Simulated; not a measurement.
**A computed series for Mn4N: response to strain**

The parent structure is Mn₄N (space group Pm-3m, No. 221; a = 3.6855 Å; ferrimagnetic, with the corner Mn at 2.98 μB and the three face-centre Mn at −0.46 μB each; a cell from a computed database, its experimental status unchecked). Axes: x, y, z lie along the cube axes.

Strains are applied to the cell and any free atomic positions relax; under biaxial strain the out-of-plane vector relaxes too.

Method: PBEsol/PAW, without spin-orbit coupling.

Notes on the quantities. energy relative to the base: free energy F.

```csv
case,shortest interatomic distance,energy relative to the base,space group,largest site moment
base,1.843 Å,0 meV/atom,Pm-3m (No. 221),2.98 μB
"biaxial strain −4.28 %, plane normal [001], relaxed out of plane",1.764 Å,+83 meV/atom,P4/mmm (No. 123),2.63 μB
isotropic strain −4.24 %,1.765 Å,+154 meV/atom,Pm-3m (No. 221),2.33 μB
uniaxial strain ε_xx = −0.24 %,1.838 Å,+0.1 meV/atom,P4/mmm (No. 123),2.97 μB
tensor shear ε_xz = +3.99 %,1.843 Å,+28 meV/atom,Cmmm (No. 65),2.95 μB
```

The magnetic state is the one reached from the starting moments; the real material's order can differ, and small cells can't hold many antiferromagnetic ones. Without a gap, meshes like the base's 13×13×13 leave anisotropic stresses uncertain by several tenths of a GPa, and small strain energies with them. Stability against distortions was not tested. Seeded moments were not kept for biaxial strain −4.28 %, plane normal [001], relaxed out of plane and the base.
